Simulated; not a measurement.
How the band gap of spinel CdAl2O4 moves with the method

No measured gap is used here.

```
level (code)              value (eV)  cell (Å³/atom)
---------------------  -------------  --------------
LDA+SOC                2.80           10.41
PBEsol+SOC             2.79           10.41
PBE-D3(BJ)             2.80           10.62
PBE-D4                 2.81           10.60
rVV10                     ?           10.89
r²SCAN+SOC    3.47 (direct)           10.41
r²SCAN0                5.65           10.41
Hartree–Fock              ?           10.41
```

Q: Complete the blanks.

A: 
- rVV10, value (eV): 2.57
- Hartree–Fock, value (eV): 13.26

Computed values are for a static lattice. Spin–orbit coupling is included only where a level's name says +SOC; with heavier elements it mostly lowers gaps and can invert bands.  PBE-D3(BJ), PBE-D4, rVV10: the gap is read on the k mesh or supercell of the run alone and can be too large. Values are at the measured cell (atoms relaxed with PBEsol); PBE-D3(BJ) at the level's own equilibrium cell; PBE-D4 at the level's own equilibrium cell; rVV10 at the level's own relaxed cell; Hartree–Fock at the measured cell too, not relaxed at this level. Cutoffs and k meshes differ between the levels. The program's density-functional and Hartree–Fock values are scalar-relativistic unless marked +SOC, with PAW data made under PBE.
